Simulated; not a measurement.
**Au: response to strain**

Start from Au in the fcc (Cu type) structure (space group Fm-3m, No. 225; relaxed with 0.1 eV smearing).

```
Au
1.0
    0.00000     2.07894     2.07894
    2.07894     0.00000     2.07894
    2.07894     2.07894     0.00000
Au
1
Cartesian
  0.00000   0.00000   0.00000
```

Cartesian axes are those of the cell as printed.

Strains are applied to the cell and any free atomic positions relax; under biaxial strain the out-of-plane vector relaxes too; under stress the whole cell relaxes.

Computed with DFT with PBE, PAW potentials and a 420 eV plane-wave cutoff, no spin-orbit coupling.

Notes on the quantities. energy relative to the base: free energy F.

```json
[
 {"variant": "base", "shortest interatomic distance": "2.940 Å", "energy relative to the base": "0 meV/atom"},
 {"variant": "biaxial strain −3.74 %, plane normal [001], relaxed out of plane", "shortest interatomic distance": "2.830 Å", "energy relative to the base": "+14 meV/atom"},
 {"variant": "biaxial strain −1.16 %, plane normal [001], relaxed out of plane", "shortest interatomic distance": "2.906 Å", "energy relative to the base": "+0.8 meV/atom"},
 {"variant": "biaxial strain −0.93 %, plane normal [001], relaxed out of plane", "shortest interatomic distance": "2.913 Å", "energy relative to the base": "+0.5 meV/atom"},
 {"variant": "uniaxial strain ε_yy = +0.91 %", "shortest interatomic distance": "2.940 Å", "energy relative to the base": "+0.7 meV/atom"},
 {"variant": "uniaxial strain ε_yy = +2.13 %", "shortest interatomic distance": "2.940 Å", "energy relative to the base": "+3.6 meV/atom"},
 {"variant": "uniaxial strain ε_zz = −1.00 %", "shortest interatomic distance": "2.925 Å", "energy relative to the base": "+0.9 meV/atom"},
 {"variant": "uniaxial stress, 3 GPa compression along x", "shortest interatomic distance": "2.830 Å", "energy relative to the base": "+17 meV/atom"},
 {"variant": "uniaxial stress, 5 GPa tension along x", "shortest interatomic distance": "2.832 Å", "energy relative to the base": "+23 meV/atom"},
 {"variant": "uniaxial stress, 1 GPa compression along z", "shortest interatomic distance": "2.903 Å", "energy relative to the base": "+3.5 meV/atom"}
]
```

Stability under load was not tested beyond the relaxation. Under uniaxial stress, 3 GPa compression along x the cell changed shape so far that it is another structure.
